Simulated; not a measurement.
Si on the 1x1 (0001) surface of hcp Co, ferromagnetic, one in a 1x1 cell, energies for each (5.4 Å²). Energies are against bulk silicon (per atom, not a free atom), without zero-point or thermal terms; each row is named by its start.

The numbers are results of PBE (plane waves to 420 eV, PAW), not measurements.

Slab: 4 Co atoms, 6.0 Å thick at the start under the adsorbate (thin: gaps and levels are the slab's own); k 14x14x1, smearing 0.1 eV, dipole-corrected; 2 atoms held, the rest relaxed; each run with such symmetry as its start has; spin-polarised, no spin-orbit, no U, no dispersion correction.

A negative adsorption energy means that the adsorbate is more stable on the surface than in its reference. Heights count from the host atoms within 0.3 Å of the top one.

| starting site | E_ads (eV) | height (Å) | nearest host atom (Å) | bonded to | Δ work function (eV) | lateral drift (Å) | moment (μB) |
|---|---|---|---|---|---|---|---|
| top Co | 0.10 | 2.31 | Co 2.31 | Co | (withheld) | 0.0 | 6.3 |
| hollow Co-Co-Co | -0.34 | 1.96 | Co 2.43 | 3 Co | -0.45 | 0.0 | 6.0 |
| hollow Co-Co-Co over Co at depth 2.0 Å | -0.34 | 1.95 | Co 2.43 | 3 Co | -0.42 | 0.0 | 6.0 |
| bridge Co-Co (span 2.5 Å) | -0.25 | 2.02 | Co 2.37 | 2 Co | -0.58 | 0.0 | 6.1 |

Problem. What belongs in the gap?

Solution. 
- top Co, Δ work function (eV): -1.07
